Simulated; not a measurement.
**CsPbCl3: response to strain**

Start from CsPbCl3 in the cubic perovskite structure (space group Pm-3m, No. 221; a = 5.619 Å). Axes: x, y, z lie along the cube axes.

Strains are applied to the cell and any free atomic positions relax; under biaxial strain the out-of-plane vector relaxes too.

All numbers come from PBEsol, without spin-orbit coupling, earlier PAW set.

Notes on the quantities. hole mass: principal values.

```json
[
 {"variant": "base", "hole mass": "0.18 mₑ (at R)", "shortest interatomic distance": "280.9 pm", "band gap": "1.84 eV", "gap character": "direct at R"},
 {"variant": "biaxial strain −0.35 %, plane normal [001], relaxed out of plane", "hole mass": "0.17 mₑ (at A)", "shortest interatomic distance": "280.0 pm", "band gap": "1.79 eV", "gap character": "direct at A"},
 {"variant": "isotropic strain −1.23 %", "hole mass": "0.16 mₑ (at R)", "shortest interatomic distance": "277.5 pm", "band gap": "1.67 eV", "gap character": "direct at R"},
 {"variant": "isotropic strain +1.32 %", "hole mass": "0.20 mₑ (at R)", "shortest interatomic distance": "284.6 pm", "band gap": "2.01 eV", "gap character": "direct at R"},
 {"variant": "isotropic strain +1.77 %", "hole mass": "0.20 mₑ (at R)", "shortest interatomic distance": "285.9 pm", "band gap": "2.06 eV", "gap character": "direct at R"},
 {"variant": "uniaxial strain ε_yy = −2.81 %", "hole mass": "0.14, 0.17, 0.17 mₑ (at A)", "shortest interatomic distance": "273.0 pm", "band gap": "1.63 eV", "gap character": "direct at A"},
 {"variant": "uniaxial strain ε_yy = −2.33 %", "hole mass": "0.15, 0.17, 0.17 mₑ (at A)", "shortest interatomic distance": "274.4 pm", "band gap": "1.67 eV", "gap character": "direct at A"},
 {"variant": "tensor shear ε_xy = +0.78 %", "hole mass": "0.18 mₑ (at T)", "shortest interatomic distance": "280.9 pm", "band gap": "1.81 eV", "gap character": "direct at T"}
]
```


With Pb present, leaving out spin-orbit coupling can change the band edges. Effective masses come from finite differences of ±0.01 Å⁻¹. Stability against distortions was not tested. Many cubic perovskites are stable only at high temperature; tilts and polar distortions were not tested. This is not the structure that CsPbCl3 has at room temperature and ambient pressure. Labels are those of the standard path for the cell's own space group.
